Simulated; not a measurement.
Cost and result by functional for the surface energy of the (11-20) surface of TiB2 in its 1x1 cell (cut with top plane 2 B + Ti, bottom plane 2 B + Ti), outermost plane spacing 1.52 Å in the ideal cut, in the program (plane waves, PAW). Single points on the PBE structure, on one kind of machine; costs are rough ratios of the slab run's core time (references not counted) to the cheapest single point. r2SCAN's cost holds its higher cutoff (500 against 420 eV). Differences are taken against r2SCAN for comparison alone: no measured value is at hand, so the table doesn't rank accuracy.

Model: 24-atom slab, B16Ti8, 10.6 Å thick at the start, 12x7x1 mesh, Fermi-Dirac 0.1 eV, dipole correction, all atoms relaxed; start symmetry kept, larger cells not searched; no spin, no spin-orbit, no U. These notes are the PBE run's.

| functional | relative cost | surface energy (J/m²) | less r2SCAN (J/m²) |
|---|---|---|---|
| RPBE | 1 | 3.79 | -0.41 |
| LDA | 1 | 4.64 | 0.44 |
| PBEsol | 1 | 4.42 | 0.22 |
| r2SCAN | 2 | 4.20 | 0.00 |
| PBE (the relaxed run's value) | – | 4.06 | -0.15 |

The values span 0.85 J/m², while the single points' costs differ by a factor of roughly 2. Differences are of unrounded values.

The program is a code for electronic structure.
